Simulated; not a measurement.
## Unnamed-code run on a sheet of TiS2 (3 atoms in the cell): self-consistent single point

Computed with PBE (plane waves, PAW; the unnamed code).

Input as run:

Unnamed-code input:
```yaml
# TiS2
crystal:
  lattice:
    - [3.423749, 0.000000, 0.000000]
    - [-1.711874, 2.965053, 0.000000]
    - [0.000000, 0.000000, 16.783707]
  atoms:
    - { symbol: Ti, position: [-0.002464, -0.004270, 0.502250] }
    - { symbol: S, position: [0.333801, 0.660608, 0.582272] }
    - { symbol: S, position: [0.668663, 0.343663, 0.415479] }
basis:
  ecutwfc: 420.0
kpoints:
  mp_grid:
    grid: [8, 8, 1]
hamiltonian:
  xc: pbe
  pseudopotentials:
    kind: paw
scf:
  occupations:
    method: gaussian
    width: 0.136
output:
  forces: true
  eigenvalues: true
  stress: true
```

Output (repeated stretches shortened):

```
WARN dft: RAYON_NUM_THREADS=1 ignored (pool sized by the plan → 1); use --threads N
Pseudopotentials: kind: paw
Pseudopotential: Ti, paw, valence charge 12
Pseudopotential: S, paw, valence charge 6
Crystal: 3 atoms, lattice volume = 170.381 Å³
Basis set: ecut = 420 eV, 3333 PW (Γ), exchange–correlation on 48×48×240 points (8 copies of the dense FFT grid, shifted against one another)
Bands: 16, of which v1, the nominal top of the filled ones, is band 12 counted from 1 (11 counted from 0)
Symmetry: 1 space group operations
Space group: P1 (ITA 1), of the structure as read, at distance tolerance 5.5e-5 Å
k-points: 34 of 64 (time reversal used)
Initial density: superposition of atomic densities (neutral atoms: chi_scale 0, normalization atom), corrected by the library's trained network
Initial wavefunctions: pseudopotential atomic-orbital guess
Eigensolver: davidson
Functional: x = pbe(κ = 0.804, μ = 0.2195149727645171), c = pbe(β = 0.06672455060314922)
SCF iter   1: F=—  HF=-4307.659691 eV  |F-HF|=—  |Δ(HF+E_count)|=         —  Δρ=2.13e-3  dr2=2.06e-2  ethr=1.77e-3  ⟨swp⟩=7.8  Hψ=3473  notcnv=0
all-band conjugate gradients solve this SCF's bands
preconditioner: auto → LDOS
SCF iter   2: F=—  HF=-4307.669842 eV  |F-HF|=—  |Δ(HF+E_count)|=   1.02e-2  Δρ=4.76e-3  dr2=1.06e-1  ethr=8.56e-5  ⟨swp⟩=2.8  Hψ=1313  notcnv=0
SCF iter   3: F=—  HF=-4307.658686 eV  |F-HF|=—  |Δ(HF+E_count)|=   1.12e-2  Δρ=5.28e-4  dr2=9.92e-4  ethr=8.56e-5  ⟨swp⟩=2.0  Hψ=881  notcnv=0
SCF iter   4: F=—  HF=-4307.658575 eV  |F-HF|=—  |Δ(HF+E_count)|=   1.11e-4  Δρ=9.20e-5  dr2=7.94e-5  ethr=4.13e-6  ⟨swp⟩=2.4  Hψ=784  notcnv=0
SCF iter   5: F=—  HF=-4307.658563 eV  |F-HF|=—  |Δ(HF+E_count)|=   1.22e-5  Δρ=2.78e-5  dr2=1.98e-6  ethr=3.31e-7  ⟨swp⟩=2.0  Hψ=725  notcnv=0
SCF iter   6: F=-4307.658564 eV  HF=-4307.658564 eV  |F-HF|=7.76e-8  |Δ(HF+E_count)|=   8.04e-7  Δρ=4.81e-6  dr2=3.08e-8  ethr=4.17e-10  ⟨swp⟩=6.0  Hψ=3203  notcnv=0
SCF 1 converged in 6 iterations: F = -4307.658564 eV  dr2 = 3.08e-8
SCF converged after 6 iterations
Free energy (F): -4307.658564 eV
Harris-Foulkes:  -4307.658564 eV  (|F-HF|=7.76e-8)
Internal energy: -4307.652995 eV  (E = F + TS)
E sigma→0 (E₀):  -4307.655779 eV
Entropy (-TS):   -0.005569 eV (-1.856 meV/atom)
Fermi energy:    -1.188274 eV
--- Per-component energies (eV) ---
  E_band       = -431.289261
  E_kinetic    = 485.171183
  E_local      = -9701.403058  (includes V_loc(G=0)·N_el)
  E_nonlocal   = 62.614181
  E_hartree    = 4599.158732
  E_xc         = -292.292958
  E_vxc        = -297.541329  (∫ρ·V_xc dr)
  E_paw        = -2246.765569  (= ΣΔE_a)
  E_vpaw       = -178.443786  (= ΣTr[D̂ρ^β])
  E_aug_tail   = 0.000130  (compensation charges beyond the density's cutoff)
  E_ewald      = 2785.864365
  E_smearing   = -0.005569  (= −TS)
  E_closure    = -0.000000  (closes the sum)
  Σ components = -4307.658564   (vs F -4307.658564, Δ=0.00e0)
--- Forces (eV/Å), atoms counted from 1 ---
  atom   1  Ti     0.02507977    -0.01617358    -0.77077656
  atom   2  S     -0.08820251     0.15585279     0.60335510
  atom   3  S      0.06312034    -0.13971098     0.16737101
  max |Σ_I F_I| component: 5.05e-5 eV/Å
--- Stress (GPa, compression-positive) ---
        0.090597       0.061619      -0.197836
        0.061619       0.283298       0.388164
       -0.197836       0.388164       0.532623
  P = ⅓ Tr σ = 0.3022 GPa (3.022 kbar)
  The stress holds the Pulay correction. Without it, at fixed plane waves, as pw.x and ABINIT print it: P = 0.2992 GPa
--- Band table (eV; the first three rows and the last of 34) ---
  k-point 0: bands = ["-58.8973", "-35.1313", "-35.0843", "-35.0797", "-14.7895", "-13.4763", "-5.7832", "-4.1232", "-4.0833", "-2.5701", "-1.2566", "-1.2022", "-0.7897", "-0.7683", "-0.0546", "2.4007"]
  k-point 1: bands = ["-58.8956", "-35.1277", "-35.0986", "-35.0884", "-14.6134", "-13.4250", "-5.5805", "-4.5583", "-4.0191", "-2.4759", "-2.2208", "-1.8613", "-0.6140", "-0.1457", "0.2162", "1.9405"]
  k-point 2: bands = ["-58.8916", "-35.1438", "-35.1185", "-35.0986", "-14.1484", "-13.2940", "-5.2128", "-5.0390", "-4.0952", "-3.9093", "-2.4443", "-2.2144", "-0.8206", "0.2686", "0.5024", "1.7434"]
  k-point 33: bands = ["-58.8859", "-35.2083", "-35.1089", "-35.1066", "-13.4149", "-13.0042", "-6.4296", "-5.2679", "-4.0680", "-4.0374", "-3.0506", "-2.6349", "-1.0687", "0.2342", "0.6039", "2.4403"]
```

The run converged in 6 iterations.

The starting cell was generated: these elements placed on a structure prototype, without a prior relaxation; it need not be a known phase or ordering of this composition. Its atoms were displaced at random. Spin polarisation is off, so a magnetic state, if there is one, cannot be reached.
